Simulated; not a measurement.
```yaml
crystal:
  lattice:
    - [2.49313, 0.00000, 0.00000]
    - [-1.24656, 2.15911, 0.00000]
    - [0.00000, 0.00000, 16.17125]
  atoms:
    - { symbol: Co, position: [0.00000, 0.00000, 0.00000], spin: 1.7 }
    - { symbol: Co, position: [0.66667, 0.33333, 0.12518], spin: 1.7 }
    - { symbol: Co, position: [0.33333, 0.66667, 0.25051], spin: 1.7 }
    - { symbol: Co, position: [0.66667, 0.33333, 0.37518], spin: 1.7 }
    - { symbol: Co, position: [0.33333, 0.66667, 0.50000], spin: 1.7 }
    - { symbol: Co, position: [0.66667, 0.33333, 0.62482], spin: 1.7 }
    - { symbol: Co, position: [0.33333, 0.66667, 0.74949], spin: 1.7 }
    - { symbol: Co, position: [0.66667, 0.33333, 0.87482], spin: 1.7 }
```

The numbers are results of PBE (plane waves to 420 eV, PAW), not measurements. Spin–orbit coupling is left out. Its k-point mesh 27×27×6, Fermi–Dirac width 0.1 eV.

**Question.** Which polytype is this, and how does it compare with the cubic form?

**Answer.** Co 8H (hchhhhhc), stacking ACBCBCBC, hexagonality 75 %, space group P-6m2 (a stacking that need not occur in nature; started ferromagnetic); -12 meV/atom against 3C, layer spacing over a = 0.8108 (ideal 0.8165).
